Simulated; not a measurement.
A computed series for GeSe: response to strain

Start from GeSe in the GeS type structure (space group Pnma, No. 62; a = 10.9614 Å, b = 3.8757 Å, c = 4.4321 Å; layered, stacked along the Cartesian x axis). Axes: x, y, z lie along a, b, c of the conventional cell.

Strains are applied to the cell and any free atomic positions relax; under biaxial strain the out-of-plane vector relaxes too.

Calculations: plane-wave PAW DFT at the PBE-D3(BJ) level (unnamed code 420 eV), without spin-orbit coupling.

```csv
change,space group,band gap,gap character
base,Pnma (No. 62),0.73 eV,"indirect, Γ–Z (67 % along) → Γ"
"biaxial strain +3.38 %, plane normal [001], relaxed out of plane",Pnma (No. 62),0.64 eV,–
uniaxial strain ε_xx = +2.42 %,Pnma (No. 62),___,___
uniaxial strain ε_zz = −1.09 %,Pnma (No. 62),0.64 eV,"indirect, Γ–Z (67 % along) → Γ–Z (17 % along)"
tensor shear ε_xy = −1.59 %,P2_1/c (No. 14),0.74 eV,"indirect, Γ–Z (67 % along) → Γ"
```

Task: Complete the table.

Result: 
- uniaxial strain ε_xx = +2.42 %, band gap: 0.67 eV
- uniaxial strain ε_xx = +2.42 %, gap character: indirect, Γ–Z (at the mesh point k = (0, 0, 3/8)) → Γ–Z (17 % along)

Stability against distortions was not tested. The program warned that a D3 coordination switch lies within reach, so dispersion energies are less smooth here. Labels are those of the standard path for the cell's own space group. Band edges are located only at sampled k-points, so a small shift of the valence edge along Γ–Z between rows need not be physical.
